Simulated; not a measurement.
We consider fluorite CoSi₂, described by PBEsol (PAW).

Total energies, extrapolated to zero smearing (they compare only within this program, potentials and cutoff):

Magnetic elements are taken in their magnetic phases.

```tsv
system	energy (eV/atom)
fluorite CoSi₂, relaxed	-2112.5741
hcp Co	-5092.9951
diamond-structure Si	-621.4927
```

### Question
Work out the formation enthalpy per atom.

### Answer
ΔH_f ≈ ΔE = -2112.5741 − [1 × (-5092.9951) + 2 × (-621.4927)]/3 = -0.581 eV/atom (0 K, no vibrations). The reference value is -0.362 ± 0.01 eV/atom (measured, 298 K, copied from a table, unchecked, not corrected to a static lattice; as tabulated in Wang et al. (2021), doi:10.1038/s41598-021-94550-5), a difference of -0.219 eV/atom.

The PAW data were made under PBE.
